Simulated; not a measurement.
**BaZrO3: response to strain**

Take BaZrO3 in the cubic perovskite structure (space group Pm-3m, No. 221) as the base.

```
CELL_PARAMETERS angstrom
      4.18064     0.00000     0.00000
      0.00000     4.18064     0.00000
      0.00000     0.00000     4.18064
ATOMIC_POSITIONS crystal
  Ba 0.00000 0.00000 0.00000
  Zr 0.50000 0.50000 0.50000
  O  0.50000 0.00000 0.50000
  O  0.00000 0.50000 0.50000
  O  0.50000 0.50000 0.00000
```

Strains are applied to the cell and any free atomic positions relax.

Calculations: PBEsol, no SOC.

Notes on the quantities. energy relative to the base: free energy F; band gap: an upper bound: an edge found on the path is not a true extremum; the base alone.

```tsv
change	pressure	energy relative to the base	band gap	volume per atom
base	-0.1 kbar	0 meV/atom	3.17 eV	14.61 Å³
isotropic strain −3.00 %	?	+67 meV/atom	3.36 eV	13.34 Å³
isotropic strain −2.40 %	139.5 kbar	?	3.32 eV	13.59 Å³
isotropic strain −1.80 %	100.1 kbar	+23 meV/atom	3.29 eV	13.84 Å³
isotropic strain −1.20 %	?	+10 meV/atom	3.25 eV	14.09 Å³
isotropic strain −0.60 %	30.6 kbar	+2.4 meV/atom	3.21 eV	14.35 Å³
```

Problem. Some entries are withheld; estimate them.

Solution. 
- isotropic strain −3.00 %, pressure: 182.2 kbar
- isotropic strain −2.40 %, energy relative to the base: +42 meV/atom
- isotropic strain −1.20 %, pressure: 63.9 kbar

No phonon test of stability was made.
